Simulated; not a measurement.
A calculation on Ba2N (R-3m, No. 166, 3 atoms in the cell; start mp-1892) returned lattice constant a 3.857 Å, lattice parameter c 22.179 Å, bulk modulus 19.7 GPa, cohesive energy 4.10 eV/atom.

Q: Which level of theory produced these numbers?
(A) r²SCAN
(B) LDA
(C) PBE
(D) PBEsol

A: B, LDA

The others give: PBE 4.023 Å, 22.767 Å, 18.4 GPa, 3.45 eV/atom; PBEsol 3.925 Å, 22.461 Å, 18.9 GPa, 3.76 eV/atom; r²SCAN 4.011 Å, 22.968 Å, 20.1 GPa, 3.54 eV/atom.

Unless a cell is named, each level is at its own relaxed cell (LDA 31.75, PBE 35.45, PBEsol 33.29, r²SCAN 35.55 Å³/atom).

Caveats: the bulk modulus is −V dP/dV from two relaxed cells at ±2 % in volume (PBE, PBEsol, r²SCAN, LDA); the relaxation could not lower the start's symmetry, so the cell can be a saddle point above a distorted one (PBE, PBEsol, r²SCAN, LDA). The program's density-functional and Hartree–Fock values are scalar-relativistic unless marked +SOC, with PAW data made under PBE.

A start named mp-… is a Materials Project structure, which need not be a measured phase.
